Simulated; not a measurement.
Consider Bi2Te3 in the Bi2Te3 type structure (space group R-3m, No. 166; a = 4.387 Å, c = 30.286 Å (hexagonal axes)).

(Cell as relaxed with PBE-D3(BJ).)

Levels (PAW): PBE-D3(BJ) (420 eV, no SOC); r2SCAN+rVV10 (500 eV, no spin-orbit coupling).

Each level relaxes its own structure.

| base | PBE-D3(BJ) | r2SCAN+rVV10 |
|---|---|---|
| volume per atom | 33.65 Å³ | 34.99 Å³ |
| lattice parameter a | 8.290 bohr | 8.304 bohr |
| band gap | 0.26 eV | 0.68 eV |

Now apply this change: a free-standing slab of 1 layer (5 atoms, 5 a layer) is cut normal to the stacking axis, with 15 Å of vacuum and the in-plane cell relaxed.

```tsv
quantity	PBE-D3(BJ)	r2SCAN+rVV10
excess energy per area of both faces (slab less bulk energy over the cell's area: twice a surface energy)	0.45 J/m²	(withheld)
shortest interatomic distance	5.775 bohr	(withheld)
thickness between the outermost nuclei	7.57 Å	(withheld)
```

Question: Given the PBE-D3(BJ) results, estimate those of r2SCAN+rVV10.

Answer: 
- excess energy per area of both faces (slab less bulk energy over the cell's area: twice a surface energy), r2SCAN+rVV10: 0.30 J/m²
- shortest interatomic distance, r2SCAN+rVV10: 5.768 bohr
- thickness between the outermost nuclei, r2SCAN+rVV10: 7.54 Å

PBE-D3(BJ)'s excess energy per area of both faces lies 0.15 J/m² above r2SCAN+rVV10's; PBE-D3(BJ)'s shortest interatomic distance lies 0.007 bohr above r2SCAN+rVV10's (0.1 %); PBE-D3(BJ)'s thickness between the outermost nuclei lies 0.03 Å above r2SCAN+rVV10's. Neither level is exact; r2SCAN+rVV10 is the comparison here, not a measurement.

The excess energy carries the mismatch between the slab's and the bulk's meshes. Spin-orbit coupling, missing from the scalar runs, can matter with Bi and Te. No phonon test of stability was made. The zero or small gap of Bi2Te3 can change with the level of theory.
